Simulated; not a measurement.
Cubic perovskite PbTiO3 (cubic high-temperature phase), treated with LDA (plane waves, PAW).

Input:

Input:
```yaml
crystal:
  lattice:
    - [3.9601638117, 0.0, 0.0]
    - [0.0, 3.9601638117, 0.0]
    - [0.0, 0.0, 3.9601638117]
  atoms:
    - { symbol: Ti, position: [0.5, 0.5, 0.5] }
    - { symbol: Pb, position: [0.0, 0.0, 0.0] }
    - { symbol: O, position: [0.5, 0.0, 0.5] }
    - { symbol: O, position: [0.0, 0.5, 0.5] }
    - { symbol: O, position: [0.5, 0.5, 0.0] }
basis:
  ecutwfc: 520
  ecutrho_ratio: 4
  xc_grid: 2
kpoints:
  mp_grid: { grid: [8, 8, 8] }
hamiltonian:
  xc: lda
  dispersion: none
  pseudopotentials: { kind: paw }
scf:
  occupations: { method: fermi_dirac, width: 0.01 }
  convergence: { dr2_threshold: 0.0000000005 }
output:
  forces: true
  stress: true
  eigenvalues: true
```

Output (set-up and result lines):

```
Crystal: 5 atoms, lattice volume = 62.107 Å³
Basis set: ecut = 520 eV, 1743 PW (Γ), exchange–correlation on 60×60×60 points (8 copies of the dense FFT grid, shifted against one another)
Bands: 27, of which v1, the nominal top of the filled ones, is band 22 counted from 1 (21 counted from 0)
Symmetry: 48 space group operations
Space group: Pm-3m (ITA 221), of the structure as read, at distance tolerance 4.0e-5 Å
k-points: 35 of 512
Functional: x = slater, c = lda
SCF iter   1: F=—  HF=-15722.732102 eV  |F-HF|=—  |Δ(HF+E_count)|=         —  Δρ=1.98e-2  dr2=2.40e-1
SCF iter   2: F=—  HF=-15722.688232 eV  |F-HF|=—  |Δ(HF+E_count)|=   4.39e-2  Δρ=6.26e-3  dr2=2.79e-2
  ...
SCF iter   7: F=—  HF=-15722.682153 eV  |F-HF|=—  |Δ(HF+E_count)|=   1.39e-9  Δρ=1.19e-6  dr2=6.75e-10
SCF iter   8: F=-15722.682153 eV  HF=-15722.682153 eV  |F-HF|=1.82e-12  |Δ(HF+E_count)|=  2.00e-11  Δρ=1.91e-7  dr2=2.00e-11
SCF 1 converged in 8 iterations: F = -15722.682153 eV  dr2 = 2.00e-11
SCF converged after 8 iterations
Free energy (F): -15722.682153 eV
Internal energy: -15722.682153 eV  (E = F + TS)
E sigma→0 (E₀):  -15722.682153 eV
Fermi energy:    10.945173 eV
--- Forces (eV/Å), atoms counted from 1 ---
  atom   1  Ti     0.00000000    -0.00000000     0.00000000
  atom   2  Pb     0.00000000     0.00000000     0.00000000
  atom   3  O     -0.00000000    -0.00000000     0.00000000
  atom   4  O      0.00000000    -0.00000000     0.00000000
  atom   5  O      0.00000000     0.00000000    -0.00000000
--- Stress (GPa, compression-positive) ---
      -10.519038       0.000000       0.000000
        0.000000     -10.519038       0.000000
        0.000000       0.000000     -10.519038
  P = ⅓ Tr σ = -10.5190 GPa (-105.190 kbar)
```

The cell is one volume of an energy–volume scan, off the minimum.

The PAW data were made under PBE.

Note: this is a single point with the atoms held at their ideal cubic sites. The forces vanish by symmetry, so the structure can be a saddle point above a distorted one.
